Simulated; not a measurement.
An H-capped SiC nanowire along [111], 14 atoms a period besides the caps, stretched and compressed along its axis from its relaxed period of 7.741 Å, atoms relaxed at each length.

Calculation: PBE (plane waves to 420 eV, PAW). Mesh 1×1×4. No spin polarisation. Periodic along z alone, with about 11 Å of vacuum beside it. An idealised model, cut from the bulk lattice. Symmetry and one short period hold its shape; lower forms weren't sought. Buckling under compression is shut out by symmetry and the short period. Energies are free energies at a Fermi–Dirac width of 0.02 eV, from the unstrained cell.

```
strain (%)  energy (meV a period)  axial force (nN)  PBE gap (eV)
----------  ---------------------  ----------------  ------------
-3.0                         +123             -1.71          4.82
-1.5                          +31             -0.83          4.86
0.0                             0             -0.01          4.89
+1.5                          ___               ___           ___
+3.0                         +110             +1.49          4.93
+6.0                          ___               ___           ___
```

Task: Complete the blanks.

Result: 
- +1.5, energy (meV a period): +28
- +1.5, axial force (nN): +0.76
- +1.5, PBE gap (eV): 4.91
- +6.0, energy (meV a period): +422
- +6.0, axial force (nN): +2.80
- +6.0, PBE gap (eV): 4.94
